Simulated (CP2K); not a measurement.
**Several settings converged on CsPbCl3 (P4mm, 5 atoms in the cell)**

```xyz
5
Lattice="5.6380 0.0000 0.0000 0.0000 5.6380 0.0000 0.0000 0.0000 5.6380" Properties=species:S:1:pos:R:3 pbc="T T T"
Cs     0.0000     0.0000     0.0500
Pb     2.8190     2.8190     2.8190
Cl     2.8190     0.0000     2.8190
Cl     0.0000     2.8190     2.8190
Cl     2.8190     2.8190     0.0000
```

Base method: CP2K with PBE, GPW, DZVP-MOLOPT-SR-GTH basis, GTH-PBE potentials (GTH_POTENTIALS).

Base settings: CUTOFF = 500 Ry; REL_CUTOFF = 60 Ry; SMEAR/METHOD = FERMI_DIRAC; ELECTRONIC_TEMPERATURE = 580.23 K; KPOINTS/SCHEME = MONKHORST-PACK 2 2 2; GAMMA_CENTERED = T; XC_FUNCTIONAL = PBE; Cs/BASIS_SET = DZVP-MOLOPT-SR-GTH-q9; Cs/POTENTIAL = GTH-PBE-q9; Pb/BASIS_SET = DZVP-MOLOPT-SR-GTH-q4.

**The setting basis**

Level: DFT PBE, GPW, GTH-PBE potentials, from GTH_POTENTIALS for the SZV-MOLOPT-SR and DZVP-MOLOPT-SR sets and from POTENTIAL_UZH for the MOLOPT-PBE sets. Differences between the two families therefore mix basis and potential.

Moved along: ADDED_MOS, Cs/BASIS_SET, Pb/BASIS_SET, Cl/BASIS_SET.

The second cell is the first with its lattice scaled by 0.98.

The mesh stays at the base's, so the ladder's end is converged at best in this setting alone.

The sets are ordered by size and need not be nested.

Only quantities that move along the ladder and can be compared are tabulated; the gap is left out on so coarse a mesh.

```tsv
basis (functions)	energy of the compressed cell less the first (meV/atom)	pressure (GPa)	largest difference of a force vector from the last step's (eV/Å)
SZV-MOLOPT-SR-GTH-q4; SZV-MOLOPT-SR-GTH-q7; SZV-MOLOPT-SR-GTH-q9 (21)	60.27	3.30	0.014
DZVP-MOLOPT-PBE-GTH-q4; DZVP-MOLOPT-PBE-GTH-q7; DZVP-MOLOPT-PBE-GTH-q9 (66)	52.95	2.92	0.002
DZVP-MOLOPT-SR-GTH-q4; DZVP-MOLOPT-SR-GTH-q7; DZVP-MOLOPT-SR-GTH-q9 (66)	46.62	2.49	0.002
TZVP-MOLOPT-PBE-GTH-q4; TZVP-MOLOPT-PBE-GTH-q7; TZVP-MOLOPT-PBE-GTH-q9 (86)	51.96	2.86	0.001
TZV2P-MOLOPT-PBE-GTH-q4; TZV2P-MOLOPT-PBE-GTH-q7; TZV2P-MOLOPT-PBE-GTH-q9 (139)	49.30	2.67	0.000
```

Coarsest basis (functions) that holds the energy of the compressed cell less the first within 2 meV/atom: not settled: the last two steps still differ by 2.7 meV/atom, over half the tolerance, so the ladder does not show it.

Coarsest basis (functions) that holds the forces within 0.01 eV/Å of the last step, with all finer ones: DZVP-MOLOPT-PBE-GTH-q4; DZVP-MOLOPT-PBE-GTH-q7; DZVP-MOLOPT-PBE-GTH-q9 (66); the step before is off by 0.014 eV/Å.

Coarsest basis (functions) that holds the pressure within 0.5 GPa of the last step, with all finer ones: DZVP-MOLOPT-PBE-GTH-q4; DZVP-MOLOPT-PBE-GTH-q7; DZVP-MOLOPT-PBE-GTH-q9 (66); the step before is off by 0.63 GPa.

**The setting rel cutoff**

The second cell is the first with its lattice scaled by 0.98.

The mesh stays at the base's, so the ladder's end is converged at best in this setting alone.

Only quantities that move along the ladder and can be compared are tabulated; the gap is left out on so coarse a mesh.

```tsv
REL_CUTOFF	free energy less the last step's (meV/atom)	energy of the compressed cell less the first (meV/atom)	largest difference of a force vector from the last step's (eV/Å)
30 Ry	-2.27	47.34	0.022
40 Ry	0.00	46.62	0.000
50 Ry	0.00	46.62	0.000
60 Ry	0.00	46.62	0.000
80 Ry	0.00	46.62	0.000
100 Ry	0.00	46.62	0.000
```

Coarsest REL_CUTOFF that holds the energy of the compressed cell less the first within 0.5 meV/atom of the last step, with all finer ones: 40 Ry; the step before is off by 0.72 meV/atom.

Coarsest REL_CUTOFF that holds the free energy within 2 meV/atom of the last step, with all finer ones: 40 Ry; the step before is off by 2.3 meV/atom.

Coarsest REL_CUTOFF that holds the forces within 0.02 eV/Å of the last step, with all finer ones: 40 Ry; the step before is off by 0.022 eV/Å.

The energy difference between the two cells stays within 1 meV/atom of the last step's from 30 Ry on, the total only from 40 Ry on: much of the error is common to both cells and cancels.

On the base run: the starting cell has typed, rounded lattice constants, without a prior relaxation at this level. Its lattice was rescaled by up to half a per cent. One atom was moved a little off its site on purpose. Values carry the incompleteness of an atom-centred basis.

Left out of this page: 2 runs of the series unsound by tests on forces, stress, charge or solver warnings.
